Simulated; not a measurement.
A self-consistent single point of InAs (R3m, 2 atoms in the cell) with the unnamed code.

Level of theory: LDA (PW92), harder PAW files (source: dft) made with PBE (plane waves; the unnamed code).

```
InAs
1.0
    0.00000     3.02091     3.02091
    3.02091     0.00000     3.02091
    3.02091     3.02091     0.00000
In As
1 1
Direct
  0.00478   0.00478   0.00478
  0.25000   0.25000   0.25000
```

Reference input (self-consistent single point, DFT, LDA (PW92), plane waves, default PAW files made with PBE): basis.ecutwfc = 30.9 Ry; kpoints.mp_grid.grid = 7 7 7; hamiltonian.xc = lda; hamiltonian.pseudopotentials = {kind: paw} (the program's default PAW files); scf.occupations.method = fermi_dirac; scf.occupations.width = 0.0037 Ry. This run's input differs from it in these lines:

Unnamed-code input:
```diff
@@ -10,3 +10,3 @@
 basis:
-  ecutwfc: 30.9 Ry
+  ecutwfc: 44.5 Ry
 kpoints:
@@ -18,2 +18,3 @@
     kind: paw
+    source: dft
 scf:
```

The program printed (abridged):

```
SCF iter   1: F=—  HF=-13600.723791 eV  |F-HF|=—  |Δ(HF+E_count)|=         —  Δρ=3.37e-2  dr2=4.47e-1  ethr=3.10e-3  ⟨swp⟩=5.7  Hψ=4005  notcnv=0
all-band conjugate gradients solve this SCF's bands
preconditioner: auto → none
SCF iter   2: F=—  HF=-13600.569053 eV  |F-HF|=—  |Δ(HF+E_count)|=   1.55e-1  Δρ=1.26e-2  dr2=6.63e-2  ethr=1.24e-3  ⟨swp⟩=3.0  Hψ=1955  notcnv=0
SCF iter   3: F=—  HF=-13600.545081 eV  |F-HF|=—  |Δ(HF+E_count)|=   2.40e-2  Δρ=4.36e-3  dr2=6.92e-3  ethr=1.84e-4  ⟨swp⟩=3.0  Hψ=1543  notcnv=0
SCF iter   4: F=—  HF=-13600.542803 eV  |F-HF|=—  |Δ(HF+E_count)|=   2.28e-3  Δρ=8.03e-4  dr2=2.55e-4  ethr=1.92e-5  ⟨swp⟩=2.0  Hψ=1882  notcnv=0
SCF iter   5: F=—  HF=-13600.542727 eV  |F-HF|=—  |Δ(HF+E_count)|=   7.62e-5  Δρ=2.05e-4  dr2=9.72e-6  ethr=7.07e-7  ⟨swp⟩=2.3  Hψ=1425  notcnv=0
SCF iter   6: F=—  HF=-13600.542725 eV  |F-HF|=—  |Δ(HF+E_count)|=   1.93e-6  Δρ=4.59e-5  dr2=5.43e-7  ethr=2.70e-8  ⟨swp⟩=2.0  Hψ=1585  notcnv=0
SCF iter   7: F=-13600.542725 eV  HF=-13600.542725 eV  |F-HF|=1.36e-8  |Δ(HF+E_count)|=   1.62e-7  Δρ=1.51e-5  dr2=3.61e-8  ethr=2.78e-10  ⟨swp⟩=5.3  Hψ=4154  notcnv=0
SCF 1 converged in 7 iterations: F = -13600.542725 eV  dr2 = 3.61e-8
Free energy (F): -13600.542725 eV
Internal energy: -13600.542154 eV  (E = F + TS)
E sigma→0 (E₀):  -13600.542440 eV
Entropy (-TS):   -0.000571 eV (-0.285 meV/atom)
Fermi energy:    8.530273 eV
--- Forces (eV/Å), atoms counted from 1 ---
  atom   1  In    -0.23476580    -0.23476580    -0.23476580
  atom   2  As     0.23476884     0.23476884     0.23476884
--- Stress (GPa, compression-positive) ---
       -0.372620       0.694815       0.694815
        0.694815      -0.372620       0.694815
        0.694815       0.694815      -0.372620
  P = ⅓ Tr σ = -0.3726 GPa (-3.726 kbar)
  The stress holds the Pulay correction. Without it, at fixed plane waves, as pw.x and ABINIT print it: P = -0.7186 GPa
```

The run converged in 7 iterations. Against the reference run the pressure moves little (-0.38 to -0.37 GPa) and the largest force stays at 0.407 eV/Å.

The starting cell has typed, rounded lattice constants, without a prior relaxation at this level. Its lattice was rescaled by up to half a per cent. One atom was moved a little off its site on purpose. The unnamed code's pressure includes its estimate of the finite-basis (Pulay) stress. The cutoff lies below the one recommended for these files. The run gives no clean gap (levels at the Fermi energy touch, overlap or are partly filled at this smearing), which alone does not show that the compound is a metal.
